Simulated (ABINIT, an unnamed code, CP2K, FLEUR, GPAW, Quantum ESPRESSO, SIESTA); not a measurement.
## One structure in several programs: NiSb (P1, 4 atoms in the cell)

Self-consistent single point.

```
CELL_PARAMETERS angstrom
      3.92967     0.00000     0.00000
     -1.96484     3.40319     0.00000
      0.00000     0.00000     5.11619
ATOMIC_POSITIONS crystal
  Ni 0.99389 0.99685 0.00155
  Ni 0.99827 0.00155 0.50396
  Sb 0.34159 0.66761 0.24963
  Sb 0.66625 0.33399 0.74485
```

All programs got the same cell, k-point mesh and kind of occupations (in the unnamed code's words: kpoints.mp_grid.grid = 5 5 4; scf.occupations.method = gaussian; scf.occupations.width = 0.02 Ry); potentials, basis and cutoffs are each program's usual ones.

```json
[
 {"code": "FLEUR", "model": "PBE, all-electron FLAPW (FLEUR), scalar-relativistic valence", "pressure (GPa)": "–", "largest force (eV/Å)": "0.353", "k-points": "51", "cutoff": "Kmax 3.5 1/bohr"},
 {"code": "SIESTA", "model": "GGA PBE, numerical atomic orbitals DZP, PseudoDojo PBE standard norm-conserving potentials (rewritten from UPF to PSML)", "pressure (GPa)": "3.41", "largest force (eV/Å)": "0.381", "k-points": "53", "cutoff": "grid 350 Ry"},
 {"code": "Quantum ESPRESSO", "model": "PBE, PSlibrary ultrasoft (PBE) pseudopotentials", "pressure (GPa)": "4.00", "largest force (eV/Å)": "0.351", "k-points": "51", "cutoff": "50 Ry"},
 {"code": "unnamed code", "model": "PBE, default PAW files", "pressure (GPa)": "4.25", "largest force (eV/Å)": "0.343", "k-points": "51", "cutoff": "30.9 Ry"},
 {"code": "CP2K", "model": "PBE, GPW, DZVP-MOLOPT-SR-GTH basis, GTH-PBE potentials (GTH_POTENTIALS)", "pressure (GPa)": "7.62", "largest force (eV/Å)": "–", "k-points": "51", "cutoff": "grid 600 Ry"},
 {"code": "ABINIT", "model": "PBE, norm-conserving pseudopotentials (PseudoDojo nc-sr-05 PBE standard)", "pressure (GPa)": "4.24", "largest force (eV/Å)": "0.341", "k-points": "51", "cutoff": "49 Ha"},
 {"code": "GPAW", "model": "PBE, GPAW PAW datasets PBE (gpaw-data 1.0.1)", "pressure (GPa)": "4.14", "largest force (eV/Å)": "0.350", "k-points": "51", "cutoff": "800 eV"}
]
```

Size of the force on each atom (eV/Å): Sizes of forces hide their directions.

```csv
code,Ni1,Ni2,Sb3,Sb4
FLEUR,0.233,0.265,0.353,0.248
SIESTA,0.239,0.267,0.381,0.271
Quantum ESPRESSO,0.232,0.266,0.351,0.244
unnamed code,0.226,0.259,0.343,0.241
ABINIT,0.225,0.258,0.341,0.241
GPAW,0.230,0.267,0.350,0.244
```

A dash marks a value that a program does not give, or that is left out as unsure.

The spread over the programs that give each value: pressure within 4.21 GPa; largest force within 0.040 eV/Å.

The starting cell comes from a database of computed structures (which also holds hypothetical and non-ambient phases and stackings), without a prior relaxation at this level. Its atoms were displaced at random from the sites of space group no. 194. On the unnamed code's run: Spin-orbit coupling is off. Spin polarisation is off. In the base run, with a pressure of about 4 GPa the cell is away from its equilibrium volume at this level.

Q: Why do the programs differ, and what cannot be compared?

A: Differences of this kind can come from the potentials, where these differ, and from what each basis and cutoff leave unconverged. The valence holds different numbers of electrons (FLEUR 62, SIESTA 66, Quantum ESPRESSO 30, the unnamed code 66, CP2K 46, ABINIT 66, GPAW 62). The zero of total energies and Fermi levels follows the potentials and each program's conventions, so they are not compared here. SIESTA and CP2K use small atom-centred bases, whose incompleteness enters pressures, forces and empty levels differently from a plane-wave cutoff. FLEUR treats all electrons, but the usual bases taken here (sphere radii, linearisation, local orbitals, empty states) were not tested for convergence, so the values are no reference for the others. The unnamed code's pressure is given at a fixed set of plane waves, as the other plane-wave codes print theirs; with its correction for the finite basis it is 4.32 GPa. The smearing widths are practically equal (0.02 Ry in the unnamed code, 0.019992 Ry in Quantum ESPRESSO). The programs reduce the same mesh by symmetry to different extents, which changes the work and not the result. In the pressure, CP2K (by 3.43) lies more than 1 GPa from the median of the plane-wave programs.

Left out of this page: Elk (not drawn, or without a comparable value).

Keys are those of the unnamed code.
